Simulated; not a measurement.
Consider a 40-atom cell of (In,Ga)2O3 started in the bixbyite structure, site fractions In 0.250, Ga 0.750, short-range order 0.00 in the first shell of the mixed sites (0 is random, a negative value favours unlike neighbours), space group P1 at the end. Its start:

```yaml
crystal:
  lattice:
    - [-4.81779, 4.81964, 4.81739]
    - [4.81753, -4.81539, 4.81289]
    - [4.81441, 4.81201, -4.81314]
  atoms:
    - { symbol: Ga, position: [0.50807, 0.99324, 0.00453] }
    - { symbol: Ga, position: [0.49521, 0.50474, 0.50137] }
    - { symbol: Ga, position: [0.00746, 0.50075, 0.00473] }
    - { symbol: Ga, position: [0.99115, 0.00411, 0.48966] }
    - { symbol: In, position: [0.72378, 0.47309, 0.25546] }
    - { symbol: Ga, position: [0.74857, 0.27643, 0.53054] }
    - { symbol: In, position: [0.24850, 0.21930, 0.97008] }
    - { symbol: Ga, position: [0.53279, 0.76109, 0.28472] }
    - { symbol: Ga, position: [0.97234, 0.25039, 0.22130] }
    - { symbol: Ga, position: [0.77605, 0.03166, 0.74888] }
    - { symbol: Ga, position: [0.75157, 0.78841, 0.03405] }
    - { symbol: In, position: [0.46531, 0.24699, 0.71106] }
    - { symbol: Ga, position: [0.25476, 0.71836, 0.46631] }
    - { symbol: In, position: [0.03368, 0.74949, 0.78535] }
    - { symbol: Ga, position: [0.28549, 0.53761, 0.74592] }
    - { symbol: Ga, position: [0.21328, 0.95891, 0.25133] }
    - { symbol: O, position: [0.50805, 0.21623, 0.96284] }
    - { symbol: O, position: [0.45531, 0.21865, 0.43958] }
    - { symbol: O, position: [0.28302, 0.00257, 0.05741] }
    - { symbol: O, position: [0.04404, 0.48529, 0.76655] }
    - { symbol: O, position: [0.21562, 0.27288, 0.71745] }
    - { symbol: O, position: [0.45784, 0.48635, 0.24185] }
    - { symbol: O, position: [0.74926, 0.22220, 0.27896] }
    - { symbol: O, position: [0.97404, 0.95409, 0.71145] }
    - { symbol: O, position: [0.77311, 0.74299, 0.26273] }
    - { symbol: O, position: [0.54704, 0.55650, 0.77260] }
    - { symbol: O, position: [0.72806, 0.98917, 0.95463] }
    - { symbol: O, position: [0.98019, 0.51399, 0.24089] }
    - { symbol: O, position: [0.53620, 0.78093, 0.54992] }
    - { symbol: O, position: [0.28256, 0.77368, 0.72675] }
    - { symbol: O, position: [0.95277, 0.72182, 0.01021] }
    - { symbol: O, position: [0.21237, 0.94256, 0.49033] }
    - { symbol: O, position: [0.75377, 0.52695, 0.54300] }
    - { symbol: O, position: [0.49084, 0.76611, 0.03916] }
    - { symbol: O, position: [0.03279, 0.27136, 0.01221] }
    - { symbol: O, position: [0.75605, 0.03556, 0.48611] }
    - { symbol: O, position: [0.23025, 0.45243, 0.45941] }
    - { symbol: O, position: [0.27647, 0.73502, 0.22631] }
    - { symbol: O, position: [0.01047, 0.05021, 0.27156] }
    - { symbol: O, position: [0.74189, 0.26789, 0.77283] }
```

The mixing enthalpy is taken against the end members in the bixbyite type (which need not be the stable form of Ga2O3), relaxed in the same cell and mesh.

Method: PBE (plane waves to 420 eV, PAW). Spin–orbit coupling is left out; PBE gaps are too small against experiment. Its k-point mesh 3×3×3, Fermi–Dirac width 0.01 eV.

```json
[
 {"end member": "In2O3", "weight": "0.250", "volume per atom (Å³)": "13.62", "PBE gap (eV)": "0.94"},
 {"end member": "Ga2O3", "weight": "0.750", "volume per atom (Å³)": "10.39", "PBE gap (eV)": "2.26"}
]
```

Task: Predict the alloy's volume, bond lengths, mixing enthalpy and gap.

Result: 
| Quantity | Result |
|---|---|
| volume per atom | 11.16 Å³ |
| Ga–O bonds | 2.043 Å on average, from 1.945 to 2.160 (72) |
| In–O bonds | 2.176 Å on average, from 2.093 to 2.261 (24) |
| mixing enthalpy per site of the mixed sublattice | 74 meV |
| departure of the mean lattice parameter from Vegard's line | under 0.15 %, inside the noise of the relaxations |
| PBE gap over the mesh and listed points off it | 1.63 eV |
